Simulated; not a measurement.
A geometry from early in the relaxation of a constructed model of the (110) surface of bcc Mo, a layer of Sn in place of the second plane (bottom of the slab: a bare face, its two planes held).

```yaml
crystal:
  lattice:
    - [2.73735, 0.00000, 0.00000]
    - [-0.91245, 2.58080, 0.00000]
    - [0.00000, 0.00000, 27.00000]
  atoms:
    - { symbol: Mo, position: [0.50000, 0.50000, 0.29639] }
    - { symbol: Mo, position: [0.00000, 0.00000, 0.37916] }
    - { symbol: Mo, position: [0.50000, 0.50000, 0.46035] }
    - { symbol: Mo, position: [0.00000, 0.00000, 0.53782] }
    - { symbol: Sn, position: [0.50000, 0.50000, 0.62593] }
    - { symbol: Mo, position: [0.00000, 0.00000, 0.71081] }
```

Model: 6-atom slab, 11.0 Å thick at the start with caps and adatoms (thin: gaps and levels are the slab's own), 14x14x1 mesh, Fermi-Dirac 0.1 eV, dipole correction, one frame; start symmetry kept, larger cells not searched; no spin, no spin-orbit, no U.

Q: Which of the free atoms feel forces over three tenths of the largest with PBE, and what are they? Held atoms (counted from 1): 1, 2.

A: 

| atom | Fx (eV/Å) | Fy | Fz |
|---|---|---|---|
| Mo3 | 0.00 | 0.00 | -0.64 |
| Mo4 | 0.00 | 0.00 | 0.63 |
| Mo6 | 0.00 | 0.00 | 0.36 |
